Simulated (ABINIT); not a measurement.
**Converging the k-point mesh: BN (P3m1, 4 atoms in the cell)**

```xyz
4
Lattice="1.2457 -2.1577 0.0000 1.2457 2.1577 0.0000 0.0000 0.0000 6.6267" Properties=species:S:1:pos:R:3 pbc="T T T"
B      1.2457     0.7192     1.7067
B      1.2457    -0.7192     4.9700
N      1.2457    -0.7192     1.6567
N      1.2457     0.7192     4.9700
```

Computed with PBE, norm-conserving pseudopotentials (PseudoDojo nc-sr-05 PBE standard) (plane waves; ABINIT).

Base settings: pseudos = [B.upf, N.upf]; ecut = 1143 eV; occopt = 3; tsmear = 0.01 eV; ngkpt = 7 7 2; nshiftk = 1; shiftk = 0 0 0; potentials = PseudoDojo nc-sr-05 PBE standard; nband = 13; kptopt = 1.

Only quantities that move along the ladder and can be compared are tabulated.

The count of work is k-points × plane waves × bands × iterations; it is no time. Core times come from one kind of shared machine, to one figure; runs under 30 s give none.

The starting cell has typed, rounded lattice constants, without a prior relaxation at this level. Its lattice was rescaled by up to half a per cent. One atom was moved a little off its site on purpose. In the base run, with a pressure of about 7 GPa the cell is away from its equilibrium volume at this level. A gap is left out here, as mesh or smearing make it unsure.

Steps (ngkpt): 3 3 1; 4 4 2; 5 5 2; 6 6 2; 7 7 2; 7 7 3; 8 8 3; 9 9 3; 10 10 3; 11 11 4; 12 12 4; 13 13 5; 16 16 6; 18 18 6; 22 22 7.

Q: What is the coarsest ngkpt that holds the pressure within 0.05 GPa of the last step, with all finer ones?

A: 5 5 2, at 0.028 of the last step's count of work; the step before is off by 0.08 GPa.

Q: What is the coarsest ngkpt that holds the free energy within 5 meV/atom of the last step, with all finer ones?

A: 5 5 2, at 0.028 of the last step's count of work; the step before is off by 9.2 meV/atom.

Q: What is the coarsest ngkpt that holds the forces within 0.01 eV/Å of the last step, with all finer ones?

A: 5 5 2, at 0.028 of the last step's count of work; the step before is off by 0.012 eV/Å.

| ngkpt | free energy less the last step's (meV/atom) | pressure (GPa) | largest difference of a force vector from the last step's (eV/Å) | count of work / last | core time / last (rough) |
|---|---|---|---|---|---|
| 3 3 1 | 71.77 | 7.25 | 0.042 | 0.0097 | – |
| 4 4 2 | 9.20 | 6.65 | 0.012 | 0.024 | – |
| 5 5 2 | 3.59 | 6.77 | 0.001 | 0.028 | – |
| 6 6 2 | 0.33 | 6.72 | 0.001 | 0.042 | – |
| 7 7 2 | 0.33 | 6.73 | 0.001 | 0.049 | – |
| 7 7 3 | 0.14 | 6.72 | 0.000 | 0.061 | – |
| 8 8 3 | 0.03 | 6.72 | 0.000 | 0.076 | 0.1 |
| 9 9 3 | 0.01 | 6.72 | 0.000 | 0.094 | – |
| 10 10 3 | 0.01 | 6.72 | 0.000 | 0.11 | 0.2 |
| 11 11 4 | 0.00 | 6.72 | 0.000 | 0.18 | 0.2 |
| 12 12 4 | 0.00 | 6.72 | 0.000 | 0.21 | 0.3 |
| 13 13 5 | 0.00 | 6.72 | 0.000 | 0.26 | 0.3 |
| 16 16 6 | 0.00 | 6.72 | 0.000 | 0.49 | 0.6 |
| 18 18 6 | 0.00 | 6.72 | 0.000 | 0.61 | 0.8 |
| 22 22 7 | 0.00 | 6.72 | 0.000 | 1.0 | 1 |
